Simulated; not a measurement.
Band gap of Ta2O5 (Pbam, No. 55, 14 atoms in the cell; start mp-1104837) at several levels of theory

No measured value is used here.

| level (code) | value (eV) | cell (Å³/atom) |
|---|---|---|
| LDA | 2.13 | 11.98 |
| PBEsol | 2.17 | 12.28 |
| PBEsol+SOC | 2.13 (direct) | 12.28 |
| r²SCAN+SOC | 2.64 (direct) | 12.28 |
| PBE0 | [?] | 12.28 |

Question: Complete the blanks.

Answer: 
- PBE0, value (eV): 4.50

Computed values are for a static lattice. Levels without +SOC have no spin–orbit coupling; where heavier elements are present it shifts gaps, mostly down, and can invert bands.  PBEsol+SOC, r²SCAN+SOC: the gap is read on the k mesh or supercell of the run alone and can be too large. Values are at the PBEsol cell; LDA at the level's own equilibrium cell; PBEsol at the level's own equilibrium cell. Cutoffs and k meshes differ between the levels. The program's density-functional and Hartree–Fock values are scalar-relativistic unless marked +SOC, with PAW data made under PBE.

A start named mp-… is a Materials Project structure, which need not be a measured phase.
